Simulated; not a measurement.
**ZrN with two functionals, biaxial strain +0.86 %, plane normal [110], relaxed out of plane**

Consider ZrN in the rock salt structure (space group Fm-3m, No. 225; a = 4.595 Å; relaxed with 0.1 eV smearing). Axes: x, y, z lie along the cube axes.

(Cell as relaxed with PBE.)

Levels (PAW): PBE (420 eV, no spin-orbit coupling); r2SCAN (500 eV, no spin-orbit coupling).

Each level relaxes its own structure.

```json
[
 {"base": "volume per atom", "PBE": "12.13 Å³", "r2SCAN": "12.06 Å³"},
 {"base": "lattice parameter a", "PBE": "4.595 Å", "r2SCAN": "4.586 Å"},
 {"base": "band gap", "PBE": "zero", "r2SCAN": "zero"}
]
```

Now apply this change: tensile biaxial strain of 0.86 % in the plane normal to [110], as in epitaxy on a mismatched substrate; the out-of-plane cell vector and the atoms relax.

| quantity | PBE | r2SCAN |
|---|---|---|
| volume per atom | 12.26 Å³ | (withheld) |
| mean in-plane stress (compression positive) | -4.0 GPa | (withheld) |

Problem. Predict the r2SCAN column.

Solution. 
- volume per atom, r2SCAN: 12.19 Å³
- mean in-plane stress (compression positive), r2SCAN: -4.3 GPa

PBE's volume per atom lies 0.07 Å³ above r2SCAN's (0.6 %); PBE's in-plane stress lies 0.23 GPa above r2SCAN's. Neither level is exact; r2SCAN is the comparison here, not a measurement.

A biaxial case was relaxed in a doubled cell and then solved in the primitive one. Stability against distortions was not tested. All final runs are without spin polarisation. An odd electron count without spin: ZrN.
